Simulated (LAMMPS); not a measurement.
SiC (zinc blende) at 200 K and zero pressure, started from the crystal, with several potentials, in cells of their own sizes.

Potentials compared:
- MEAM SiC.meam: classical MD, pair style meam, file SiC.meam (LAMMPS)
- SiC.edip: classical MD, pair style edip/multi, file SiC.edip (LAMMPS)
- SiC.gw: classical MD, pair style gw, file SiC.gw (LAMMPS)
- SiC.vashishta: classical MD, pair style vashishta, file SiC.vashishta (LAMMPS); P. Vashishta, R. K. Kalia, A. Nakano, and J. P. Rino. J. Appl. Phys. 101, 103515 (2007).
- SiCGe.tersoff-Si(D)-C: classical MD, pair style tersoff, file SiCGe.tersoff (SiCGe.tersoff-Si(D)-C) (LAMMPS); Tersoff, Phys Rev B, 39, 5566 (1989)
- SiC_1994.tersoff: classical MD, pair style tersoff, file SiC_1994.tersoff (LAMMPS); Tersoff, Phys Rev B, 49, 16349 (1994)
- SiC_Erhart-Albe.tersoff: classical MD, pair style tersoff, file SiC_Erhart-Albe.tersoff (LAMMPS); Erhart and Albe, Phys Rev B, 71, 035211 (2005)

```tsv
potential	state	volume	first peak of g(r), C-Si	coordination number of C by Si	mean phonon frequency	rough cost (ms per atom and simulated ps)
SiC.edip	crystal; no diffusion seen in 30 ps	10.3957 ± 0.0001 Å³/atom	1.90 Å, height 23.5	4.00 (counted to 2.58 Å)	20.9 THz	1 to 3
MEAM SiC.meam	crystal; no diffusion seen in 21 ps	10.4225 ± 0.0001 Å³/atom	1.90 Å, height 29.1	4.00 (counted to 2.58 Å)	26.9 THz	10 to 30
SiC.gw	crystal; no diffusion seen in 30 ps	10.3755 ± 0.0002 Å³/atom	1.89 Å, height 21.2	4.00 (counted to 2.58 Å)	17.6 THz	3 to 10
SiCGe.tersoff-Si(D)-C	crystal; no diffusion seen in 30 ps	10.1679 ± 0.0003 Å³/atom	1.87 Å, height 21.6	4.00 (counted to 2.54 Å)	21.5 THz	3 to 10
SiC_1994.tersoff	crystal; no diffusion seen in 30 ps	9.9681 ± 0.0004 Å³/atom	1.86 Å, height 26.2	4.00 (counted to 2.54 Å)	24.8 THz	3 to 10
SiC_Erhart-Albe.tersoff	crystal; no diffusion seen in 30 ps	10.3918 ± 0.0001 Å³/atom	1.89 Å, height 22.1	4.00 (counted to 2.58 Å)	20.0 THz	3 to 10
SiC.vashishta	crystal; no diffusion seen in 30 ps	10.4053 ± 0.0002 Å³/atom	1.89 Å, height 20.5	4.00 (counted to 2.62 Å)	18.9 THz	10 to 30
```

Costs are rough: whole-run CPU time with set-up and analysis, from shared machines, in bands a factor of about three wide.

Caution: nuclei are classical, which matters for such light atoms.

States go by the mean squared displacement: a species diffuses where it passes 1.5 Å², still rises and gives D over 1e-6 cm²/s; a crystal has left its structure where atoms lie 0.35 Å off their sites on average or a cubic box changes its shape by 3 %, or the axial ratios of another lie 8 % off the starting cell's, which the potential's own relaxation can also do.

Errors shown are sampling errors alone.
